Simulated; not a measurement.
**A short convergence ladder for CrBrO (Pmm2, 6 atoms in the cell)**

```
CELL_PARAMETERS angstrom
      3.36944     0.00000     0.00000
      0.00000     3.96850     0.00000
      0.00000     0.00000     8.91362
ATOMIC_POSITIONS crystal
  Cr 0.00000 0.00000 0.60014
  Cr 0.50000 0.50000 0.40547
  Br 0.00000 0.50000 0.19431
  Br 0.50000 0.00000 0.80569
  O  0.50000 0.00000 0.45432
  O  0.00000 0.50000 0.54568
```
Moments meant for the start (each program seeds them in its own way; μB, in the order of the atoms Cr Cr Br Br O O): 3.0 3.0 0.0 0.0 0.0 0.0.

Base method: PBEsol+U, default PAW files made with PBE (plane waves).

Base settings: basis.ecutwfc = 420 eV; kpoints.mp_grid.grid = 5 4 2; hamiltonian.xc = pbesol; hamiltonian.pseudopotentials = {kind: paw} (the program's default PAW files); hamiltonian.hubbard.sites = [{species: Cr, l: d, u_eff: 3.7}] eV; magnetization.spin_polarized = true; scf.occupations.method = fermi_dirac; scf.occupations.width = 0.02 eV.

**The width of Fermi-Dirac smearing**

The mesh stays at the base's, so the ladder's end is converged at best in this setting alone.

The base run has a gap of about 1.1 eV on its mesh, so narrow widths leave the bands filled or empty and bring no mesh noise of their own, as they would in a metal. Wide ones excite electrons across the gap.

Only energies and the net moment are tabulated.

These are the values that this program gave, and no reference: magnets with a U can end in a higher state.

```csv
scf.occupations.width,free energy less the last step's (meV/atom),energy extrapolated to zero width less the last step's (meV/atom),net moment (μB/atom)
1 eV,-509.76,197.57,1.013
0.5 eV,-60.06,44.49,1.020
0.2 eV,-1.20,1.91,1.000
0.1 eV,0.00,0.00,1.000
```

Widest scf.occupations.width that holds the free energy within 5 meV/atom of the last step, with all finer ones: 0.2 eV; the step before is off by 60 meV/atom.

Widest scf.occupations.width that holds the energy extrapolated to zero width within 1 meV/atom: not settled: the last two steps still differ by 1.9 meV/atom, over half the tolerance, so the ladder does not show it.

Widest scf.occupations.width that holds the net moment within 0.01 μB/atom of the last step, with all finer ones: 0.2 eV; the step before is off by 0.020 μB/atom.

On the base run: the starting cell comes from a database of computed structures (which also holds hypothetical and non-ambient phases and stackings), without a prior relaxation at this level. Its lattice was rescaled by up to half a per cent. One atom was moved a little off its site on purpose. The magnetic order is the one reached from the typed start; others were not searched systematically. With U or open f shells several self-consistent states can exist. In the base run, with a pressure of about -6 GPa the cell is away from its equilibrium volume at this level. In the base run, forces exceed 1 eV/Å. The program's pressure includes its estimate of the finite-basis (Pulay) stress.

Keys are those of the program.
